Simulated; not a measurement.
CsCl (Pm-3m), PBEsol, rigid bands: N_v = 3.74e20 cm⁻³ at 300 K and a hole conductivity mass of 3.14 mₑ.

Question: For 1e16 holes per cm³ at 300 K, place the Fermi level, estimate the Seebeck coefficient of a parabolic band with constant τ, and give mobility and conductivity for τ = 20 fs.

Answer: The level lies k_BT ln(N_v/p) = 0.272 eV above the valence-band maximum. S ≈ +(k_B/e)[ln(N_v/p) + 5/2] = 1123 μV/K, against 1135 μV/K from the full bands (mean over directions). μ = eτ/m = 11.2 cm²/(V·s) and σ = peμ = 0.0179 S/cm. τ is assumed, not computed.

Band transport and this doping are assumed; polarons and phonon drag are left out. Spin-orbit coupling is left out; where it splits the top of the valence band, N_v and the p-type Seebeck coefficient come out somewhat high without it.
